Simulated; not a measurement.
A structure of Cd(S,Se) alloy cell Cd8S5Se3 (wurtzite start) off equilibrium:

```xyz
16
Lattice="8.5540 0.0000 0.0000 0.0000 7.4080 0.0000 0.0000 0.0000 6.9770" Properties=species:S:1:pos:R:3 pbc="T T T"
Cd     0.0000     2.4667     0.1011
Cd     4.2770     2.5642     0.0751
Cd     2.2204     6.1274     0.0747
Cd     6.3336     6.1274     0.0747
Cd     2.1439     1.2316     3.3968
Cd     6.4101     1.2316     3.3968
Cd     4.2770     4.9385     3.4920
Cd     0.0000     4.9449     3.3969
S      0.0000     2.4693     2.6440
S      4.2770     2.4835     2.6338
S      2.1504     6.1663     2.6338
S      6.4036     6.1663     2.6338
Se     2.1557     1.2273     6.0877
Se     6.3983     1.2273     6.0877
S      4.2770     4.9376     6.0779
Se     0.0000     4.9542     6.0877
```

Computed with PBE (plane waves to 420 eV, PAW). No spin–orbit coupling. Its k-point mesh 3×4×4, Fermi–Dirac width 0.01 eV.

### Question
What forces act on the atoms (eV/Å, in the order given), and what is the pressure?

### Answer
```
atom      Fx      Fy      Fz
----  ------  ------  ------
Cd1    0.000  -0.029  -0.233
Cd2    0.000  -0.105  -0.183
Cd3   -0.077   0.065  -0.162
Cd4    0.077   0.065  -0.162
Cd5   -0.004   0.006   0.079
Cd6    0.004   0.006   0.079
Cd7    0.000  -0.005   0.023
Cd8    0.000  -0.009   0.073
S9     0.000  -0.005   0.025
S10    0.000   0.085   0.014
S11    0.069  -0.040   0.019
S12   -0.069  -0.040   0.019
Se13   0.045   0.008   0.097
Se14  -0.045   0.008   0.097
S15    0.000   0.004   0.112
Se16   0.000  -0.015   0.104
```

Pressure: -0.47 GPa.
